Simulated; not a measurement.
Element substitutions in ZnSnO3

Take ZnSnO$_{3}$ (space group R-3, No. 148; a = 5.308 Å, c = 14.025 Å (hexagonal axes); a cell from a computed database, its experimental status unchecked) as the base.

Each row replaces one element on all its sites; cell and atoms are relaxed.

Computed with Kohn–Sham DFT with the PBEsol functional, run with PAW and 420 eV plane waves, scalar-relativistic without spin-orbit coupling.

Candidates:
(a) Sn → Cd
(b) Sn → W
(c) Sn → Ru

Base values:

The volume per atom is 11.41 Å³.

Problem. Order them by volume per atom, lowest first.

Solution. (c) Sn → Ru (10.36 Å³), (b) Sn → W (10.64 Å³), (a) Sn → Cd (11.71 Å³)

Other magnetic orders, which the real material may have, were not ruled out. Whether these cells are dynamically stable was not tested. As relaxed here, ZnCdO3, ZnWO3 and ZnRuO3 are hypothetical phases, not in the database extracts checked. No Hubbard U is applied, and correlation can decide whether such a compound is a metal. Spin-polarised in the final run: ZnCdO3; the other runs are not. ZnWO3 changed shape or symmetry markedly on relaxing and may have left the parent's structure type.
